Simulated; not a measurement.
Start from AlAs in the zinc blende structure (space group F-43m, No. 216; a = 5.674 Å). Axes: x, y, z lie along the cube axes.

Now apply this change: tensor shear ε_yz = −0.72 % (engineering shear γ = -0.0144), atoms relaxed at fixed cell.

Levels (PAW, earlier PAW set): PBEsol (420 eV, without spin-orbit coupling); r2SCAN (500 eV, spin-orbit coupling left out); HSE06 (420 eV, no spin-orbit coupling); PBEsol+SOC (420 eV, with spin-orbit coupling); HSE06+SOC (420 eV, spin-orbit coupling included).

At the geometry relaxed with PBEsol, these levels gave the following band gaps, in shuffled order: (a) 1.73 eV, (b) 1.27 eV, (c) 1.93 eV, (d) 1.19 eV, (e) 2.01 eV.

### Question
Match each gap to its level.

### Answer
(a) r2SCAN; (b) PBEsol; (c) HSE06+SOC; (d) PBEsol+SOC; (e) HSE06.

Single points use the geometry relaxed with PBEsol. The hybrid gap comes from the SCF mesh plus the semilocal run's edge points and a few special points and is an upper bound. Differences between runs with and without spin-orbit coupling are approximate. The cells carry an imposed strain or load. Stability against distortions was not tested.
